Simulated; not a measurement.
Consider a (111) superlattice of 11 double layers of AlN and 4 of GaN (both in the zinc blende type), in-plane lattice that of GaN; the cell holds Al11N15Ga4 (AlN and GaN held in this type, which need not be the stable form). Offsets are the edge of GaN less that of AlN.

Methods: PBE (plane waves to 420 eV, PAW); r2SCAN (plane waves to 500 eV, PAW); HSE06 (plane waves to 420 eV, PAW). Geometries and values that name no level are of the first. Scalar-relativistic, without spin–orbit coupling; PBE gaps are too small against experiment. Its k-point mesh 9×9×1, Fermi–Dirac width 0.01 eV. HSE06 ran on meshes of its own (9×9×3); its edges and gaps are taken over the mesh and over extra points off it, mostly where PBE has its edges.

**Question.** Predict its period, gap and band alignment.

**Answer.** 
```
Property                                                                               Result
----------------------------------------------------------------------  ---------------------
period                                                                                38.16 Å
in-plane lattice vector                                                               3.216 Å
strain of bulk AlN held on this lattice, in plane and along the normal  +3.30 %, then -1.10 %
PBE gap of the superlattice over the mesh and listed points off it                    2.11 eV
slope of the mean potential energy in AlN                                      +0.4 MV/cm × e
slope of the mean potential energy in GaN                                      -0.7 MV/cm × e
r2SCAN gap of the superlattice over the mesh and listed points off it                 2.53 eV
valence offset, GaN less AlN (PBE)                                                   +0.52 eV
conduction offset, GaN less AlN (PBE)                                                -0.99 eV
alignment (PBE)                                                           type I (straddling)
valence offset, GaN less AlN (HSE06 edges on the PBE line-up)                        +0.62 eV
conduction offset, GaN less AlN (HSE06 edges on the PBE line-up)                     -0.88 eV
alignment (HSE06 edges on the PBE line-up)                                type I (straddling)
```
